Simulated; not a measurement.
A periodic cell of TiC (rock salt) whose third vector is tilted, so that it holds one planar fault; atoms relaxed along the normal.

```xyz
20
Lattice="4.3331 0.0000 0.0000 0.0000 3.0639 0.0000 0.0000 2.2980 15.3197" Properties=species:S:1:pos:R:3 pbc="T T T"
Ti     0.0000     0.0000    14.3974
C      2.1665     0.0000    14.4127
Ti     2.1665     1.5320     0.9222
C      0.0000     1.5320     0.9069
Ti     0.0000     0.0000     2.3727
C      2.1665     0.0000     2.3530
Ti     2.1665     1.5320     3.9094
C      0.0000     1.5320     3.8966
Ti     0.0000     0.0000     5.3974
C      2.1665     0.0000     5.3915
Ti     2.1665     1.5320     6.9127
C      0.0000     1.5320     6.9099
Ti     0.0000     0.0000     8.4070
C      2.1665     0.0000     8.4098
Ti     2.1665     1.5320     9.9223
C      0.0000     1.5320     9.9282
Ti     0.0000     0.0000    11.4103
C      2.1665     0.0000    11.4231
Ti     2.1665     1.5320    12.9470
C      0.0000     1.5320    12.9667
```

k-points: Γ-centred 9×13×3 mesh; occupations: Fermi-Dirac, 0.10 eV; spin polarisation not allowed. Scalar-relativistic, no spin-orbit coupling.

Task: By how much is the crystal slipped, and what fault energy does PBE run with an electronic-structure code give against the unslipped cell?

Result: On the {110} plane the upper crystal moved by 9/12 of 1/2<110>, a shift of (0.00, 2.30) Å; the fault energy is 1640 mJ/m² at the held height of the stack.
